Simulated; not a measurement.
Results of LDA (plane waves, PAW) for CoCl₂ (R-3m, No. 166).

Numerical settings: plane-wave cutoff 500 eV, 14×14×14 k mesh, Fermi–Dirac smearing 0.05 eV, spin-polarised start, scalar-relativistic PAW data made under PBE.

Cell (relaxed at this level):

```
CoCl2
1.0
    1.67954     0.96968     5.63866
   -1.67954     0.96968     5.63866
    0.00000    -1.93937     5.63866
Co Cl
1 2
Direct
  0.00000   0.00000   0.00000
  0.74524   0.74524   0.74524
  0.25476   0.25476   0.25476
```

Problem. What does this level give for the magnetic moment (largest site, within a sphere)?

Solution. 
- magnetic moment (largest site, within a sphere): 2.39 μB

Note: the magnetic order was assumed to be ferromagnetic (one Co per cell), not searched for or taken from measurement, while real CoCl₂ orders with ferromagnetic layers stacked antiferromagnetically; the volume lies 13 % below that of the published cell.

Moments are spin moments.

Static lattice: no zero-point or thermal effects.

The result took around 10 core-minutes (rough).
